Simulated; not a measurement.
A self-consistent single point of WSi2 (I4mm, 3 atoms in the cell) with the unnamed code.

Level of theory: PBE (plane waves, PAW; the unnamed code).

```xyz
3
Lattice="-1.6002 1.6002 3.9033 1.6002 -1.6002 3.9033 1.6002 1.6002 -3.9033" Properties=species:S:1:pos:R:3 pbc="T T T"
Si     0.0000     0.0000     5.2413
Si     0.0000     0.0000     2.6152
W      0.0000     0.0000     0.0000
```

Reference input (self-consistent single point, DFT, PBE, plane waves, default PAW files): basis.ecutwfc = 30.9 Ry; kpoints.mp_grid.grid = 14 14 14; hamiltonian.xc = pbe; hamiltonian.pseudopotentials = {kind: paw} (the program's default PAW files); scf.occupations.method = gaussian; scf.occupations.width = 0.0073 Ry. This run's input differs from it in these lines:

Unnamed-code input:
```diff
@@ -14,3 +14,3 @@
   mp_grid:
-    grid: [14, 14, 14]
+    grid: [8, 8, 8]
 hamiltonian:
```

Output (repeated stretches shortened):

```
SCF iter   1: F=—  HF=-11657.429660 eV  |F-HF|=—  |Δ(HF+E_count)|=         —  Δρ=3.25e-3  dr2=1.98e-3  ethr=1.77e-3  ⟨swp⟩=5.1  Hψ=5089  notcnv=0
all-band conjugate gradients solve this SCF's bands
preconditioner: auto → none
SCF iter   2: F=—  HF=-11657.429812 eV  |F-HF|=—  |Δ(HF+E_count)|=   1.52e-4  Δρ=1.56e-3  dr2=2.67e-4  ethr=9.00e-6  ⟨swp⟩=2.3  Hψ=1919  notcnv=0
SCF iter   3: F=—  HF=-11657.429997 eV  |F-HF|=—  |Δ(HF+E_count)|=   1.85e-4  Δρ=5.03e-4  dr2=3.41e-5  ethr=1.21e-6  ⟨swp⟩=1.2  Hψ=937  notcnv=0
SCF iter   4: F=—  HF=-11657.430016 eV  |F-HF|=—  |Δ(HF+E_count)|=   1.88e-5  Δρ=5.07e-5  dr2=1.98e-6  ethr=1.55e-7  ⟨swp⟩=2.1  Hψ=1219  notcnv=0
iter 5 did not close the SCF: its close was put off for the readings that it lacked (scf_convergence_deferred on its scf_iter line)
SCF iter   5: F=-11657.430015 eV  HF=-11657.430015 eV  |F-HF|=3.29e-9  |Δ(HF+E_count)|=   4.82e-7  Δρ=1.69e-5  dr2=5.55e-8  ethr=8.99e-9  ⟨swp⟩=2.0  Hψ=1307  notcnv=0
SCF iter   6: F=-11657.430015 eV  HF=-11657.430015 eV  |F-HF|=5.20e-10  |Δ(HF+E_count)|=   1.35e-8  Δρ=3.42e-6  dr2=2.52e-9  ethr=2.52e-10  ⟨swp⟩=2.4  Hψ=3230  notcnv=0
SCF 1 converged in 6 iterations: F = -11657.430015 eV  dr2 = 2.52e-9
Free energy (F): -11657.430015 eV
Internal energy: -11657.427800 eV  (E = F + TS)
E sigma→0 (E₀):  -11657.428908 eV
Entropy (-TS):   -0.002215 eV (-0.738 meV/atom)
Fermi energy:    16.882485 eV
--- Forces (eV/Å), atoms counted from 1 ---
  atom   1  Si     0.00000000    -0.00000000    -0.61408206
  atom   2  Si    -0.00000000    -0.00000000     0.21820441
  atom   3  W     -0.00000000     0.00000000     0.39586422
--- Stress (GPa, compression-positive) ---
        5.624922       0.000000      -0.000000
        0.000000       5.624922      -0.000000
        0.000000      -0.000000       5.785433
  P = ⅓ Tr σ = 5.6784 GPa (56.784 kbar)
  The stress holds the Pulay correction. Without it, at fixed plane waves, as pw.x and ABINIT print it: P = 5.6295 GPa
```

The run converged in 6 iterations. Against the reference run the free energy hardly moves (within 1 meV/atom), the pressure moves little (5.66 to 5.68 GPa) and the largest force goes from 0.586 to 0.614 eV/Å. The full log also holds: “iter 5 did not close the SCF: its close was put off for the readings that it lacked (scf_convergence_deferred on its scf_iter line)”.

The starting cell has typed, rounded lattice constants, without a prior relaxation at this level. Its lattice was rescaled by up to half a per cent. One atom was moved a little off its site on purpose. Spin polarisation is off. With a pressure of about 6 GPa the cell is away from its equilibrium volume at this level. The unnamed code's pressure includes its estimate of the finite-basis (Pulay) stress.
